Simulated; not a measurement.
**Response to strain and stress in HfN**

Consider HfN in the rock salt structure (space group Fm-3m, No. 225; relaxed with 0.1 eV smearing).

```xyz
2
Lattice="0.0000 2.2741 2.2741 2.2741 0.0000 2.2741 2.2741 2.2741 0.0000" Properties=species:S:1:pos:R:3 pbc="T T T"
N      0.0000     0.0000     0.0000
Hf     2.2741     2.2741     2.2741
```

Cartesian axes are those of the cell as printed.

Strains are applied to the cell and any free atomic positions relax; under stress the whole cell relaxes.

Computed with an electronic-structure code, PBE, PAW, cutoff 420 eV, no SOC, earlier PAW set.

Candidates:
(a) uniaxial stress, 3 GPa compression along x
(b) uniaxial strain ε_zz = −1.49 %
(c) strain tensor (xx, yy, zz, yz, xz, xy) = (−0.19, +0.31, +0.21, −0.78, +1.12, −0.23) %

Notes on the quantities. energy relative to the base: free energy F.

Q: Order them by energy relative to the base, lowest first.

A: (a) uniaxial stress, 3 GPa compression along x (+0.6 meV/atom), (c) strain tensor (xx, yy, zz, yz, xz, xy) = (−0.19, +0.31, +0.21, −0.78, +1.12, −0.23) % (+3.6 meV/atom), (b) uniaxial strain ε_zz = −1.49 % (+4.9 meV/atom)

Stability under load was not tested beyond the relaxation. The final runs are not spin-polarised. An odd electron count without spin: HfN.
